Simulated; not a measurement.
The reference is CdIn$_{2}$Te$_{4}$ (space group I-4, No. 82; a = 6.234 Å, c = 12.420 Å). Axes: x, y, z lie along a, b, c of the conventional cell.

The values are results of PBEsol (PAW, no spin-orbit coupling), not measurements.

Strains are applied to the cell and any free atomic positions relax.

One change was made to it. Results:

```tsv
quantity	base	after
valley order (the lowest conduction-band minima on the path, energy above the VBM, named in the base's zone)	Γ 0.80 eV; X (0, 0, 1/2) 1.15 eV; M (1/2, 1/2, 1/2) 1.25 eV	Γ 0.80 eV; X (1/2, 1/2, 0) 1.18 eV; X (0, 0, 1/2) 1.18 eV; M (1/2, 1/2, 1/2) 1.27 eV
largest internal atomic displacement	–	0.011 Å
electron mass	0.12 mₑ along c, 0.073 mₑ across (at Γ)	0.12 mₑ along z, 0.074 mₑ across (at Γ)
```

Task: What was done to the base?
A) uniaxial strain ε_xx = +0.75 %
B) uniaxial strain ε_xx = +2.25 %
C) uniaxial strain ε_xx = +3.00 %

Result: A, uniaxial strain ε_xx = +0.75 %. For comparison, the valley order in the other runs: uniaxial strain ε_xx = +3.00 % gives Γ 0.79 eV; X (1/2, 1/2, 0) 1.19 eV; X (0, 0, 1/2) 1.21 eV; M (1/2, 1/2, 1/2) 1.34 eV; uniaxial strain ε_xx = +2.25 % gives Γ 0.79 eV; X (1/2, 1/2, 0) 1.20 eV; X (0, 0, 1/2) 1.22 eV; M (1/2, 1/2, 1/2) 1.32 eV.

With Te present, leaving out spin-orbit coupling can change the band edges. The levels and masses belong to the bands next to the band gap. Effective masses come from finite differences of ±0.01 Å⁻¹. Whether these cells are dynamically stable was not tested.
